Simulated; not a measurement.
**Response to strain in PbI2**

Take PbI2 in the CdI2 type structure (space group P-3m1, No. 164; a = 4.560 Å, c = 7.056 Å) as the base. Axes: x lies along a and z along c of the hexagonal cell.

Strains are applied to the cell and any free atomic positions relax; under biaxial strain the out-of-plane vector relaxes too.

Calculations: Kohn–Sham DFT with the r2SCAN+rVV10 functional, run with PAW and 500 eV plane waves, no spin-orbit coupling, earlier PAW set.

| biaxial strain, plane normal [001], relaxed out of plane (%) | out-of-plane strain (%) |
|---|---|
| -4.79 | 4.35 |
| -4.7 | 4.26 |
| -4.4 | ? |
| -0.34 | 0.27 |
| 0 | 0.00 |

Problem. Fit ε⊥ = −νε + γε² (strains in %) to the rows shown and predict the withheld row.

Solution. Least squares on the printed values gives ν = 0.79 (the biaxial Poisson response) and γ = 0.025 (largest residual 0.00 %); this predicts 3.95 %, and the run gives 3.99 %, 0.04 higher.

Whether these cells are dynamically stable was not tested.
